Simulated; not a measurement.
Defect migration in Al2Cu (I4/mcm): Al vacancy, neutral cell. Level of theory: PBE, PAW (plane waves to 420 eV).

Settings: 48 host sites in a periodic cell of 12.12 × 6.06 × 9.75 Å along x, y and z (the vacancy's images are only 6.06 Å apart along y, and the barrier's change with cell size was not tested), the relaxed PBE lattice, a 2×3×2 k-point mesh shifted by half a step, smearing 0.10 eV, spin-restricted, no image-charge correction. No zero-point or tunnelling terms. Forms of the defect that were not tried may lie lower.

Barriers: single points on a 3×5×3 k-point mesh shifted by half a step at the bands' geometries.

The step: one Al atom jumps into the vacancy from a nearby Al site. Atoms about the jump, Cartesian Å from the middle of the jump, before and after (each atom is listed once; periodic images along y of Cu8 and Cu12 are neighbours too):

```tsv
atom	x0	y0	z0	x1	y1	z1
Al1	-0.94	0.87	0.00	0.94	-0.87	0.00
Al2	-0.96	-1.01	2.43	-0.96	-0.91	2.43
Al3	-0.96	-1.01	-2.43	-0.96	-0.91	-2.43
Al4	0.96	0.91	-2.43	0.96	1.01	-2.43
Al5	0.96	0.91	2.43	0.96	1.01	2.43
Al6	-2.07	-2.09	0.00	-2.05	-2.08	0.00
Al7	2.05	2.08	0.00	2.07	2.09	0.00
Cu8	-0.04	-3.10	1.21	0.04	-2.96	1.21
Cu9	-3.03	-0.01	1.22	-3.05	-0.05	1.21
Cu10	-3.03	-0.01	-1.22	-3.05	-0.05	-1.21
Cu11	3.05	0.05	1.21	3.03	0.01	1.22
Cu12	-0.04	2.96	-1.21	0.04	3.10	-1.21
Cu13	3.05	0.05	-1.21	3.03	0.01	-1.22
```

**Question.** Predict the transition state.

**Answer.** 
```tsv
atom	x	y	z
Al1	-0.01	-0.01	0.00
Al2	-0.97	-0.97	2.49
Al3	-0.97	-0.99	-2.49
Al4	0.97	0.97	-2.48
Al5	0.97	0.99	2.47
Al6	-2.08	-2.13	0.00
Al7	2.07	2.12	0.00
Cu8	0.01	-2.99	1.20
Cu9	-3.00	-0.03	1.21
Cu10	-3.00	-0.04	-1.21
Cu11	3.00	0.03	1.20
Cu12	-0.01	3.01	-1.20
Cu13	3.01	0.03	-1.22
```
It lies 0.42 eV above the start and 0.42 eV above the end. The saddle point's order was not checked, and it lies on a symmetry element of the cell, where a band can be held.
